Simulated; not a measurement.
WTe2 on WTe2 (WTe2 trigonal-prismatic (1H), a metastable form; facing Te atop Te, which symmetry holds and which is mostly a maximum against sliding), space group P-6m2.

```xyz
6
Lattice="3.5102 0.0000 0.0000 -1.7551 3.0399 0.0000 0.0000 0.0000 28.3400" Properties=species:S:1:pos:R:3 pbc="T T T"
Te     1.7551     1.0133     8.5322
W      0.0000     2.0266    10.3552
Te     1.7551     1.0133    12.1784
Te     1.7551     1.0133    16.1616
W      0.0000     2.0266    17.9848
Te     1.7551     1.0133    19.8078
```

Computed with PBE+D3(BJ) (plane waves to 420 eV, PAW). Scalar-relativistic, without spin–orbit coupling; with elements this heavy it can move edges by tenths of an eV. Its k-point mesh 9×9×1, Fermi–Dirac width 0.01 eV. A dipole correction is on.

List the levels next to the gap at Γ of this cell's own (folded) zone, from the top of the valence band (the table ends after a fixed count of bands, which can cut a degenerate set).


```csv
band,E − E_v (eV)
v4,-0.867
v3,-0.867
v2,-0.797
v1,-0.373
c1,3.111
c2,3.111
c3,3.177
c4,3.177
```
